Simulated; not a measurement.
Band offset of Si/GaP (110) on Si by the potential line-up, from a (110) superlattice of 7 layers of Si and 7 of GaP (both in the zinc blende type), in-plane lattice that of Si strained by -2 %; the cell holds Si14Ga7P7. Offsets are the edge of GaP less that of Si.

Levels used, each named beside its values: PBE (plane waves to 420 eV, PAW); r2SCAN (plane waves to 500 eV, PAW); HSE06 (plane waves to 420 eV, PAW); HSE06 with spin-orbit coupling (plane waves to 420 eV, PAW). Geometries and values that name no level are of the first. Values not marked SOC have no spin–orbit coupling; PBE gaps are too small against experiment. Its k-point mesh 6×5×1, Fermi–Dirac width 0.01 eV. HSE06 ran on meshes of its own (5×3×1, 5×4×5, 5×3×4); its edges and gaps are taken over the mesh and over extra points off it, mostly where PBE has its edges.

```tsv
quantity (eV)	Si	GaP
valence edge over the mean potential of the bulk, strained to the same in-plane lattice (HSE06)	4.705	3.400
conduction edge over the same (HSE06)	5.530	5.197
```

In the superlattice the mean electrostatic potential energy in GaP lies +0.908 eV against that in Si (PBE).

### Question
Work out the offsets and the type of alignment.

### Answer
Valence: 3.400 − (4.705) + (+0.908) = -0.40 eV. Conduction: 5.197 − (5.530) + (+0.908) = +0.57 eV. The junction is type I (straddling).
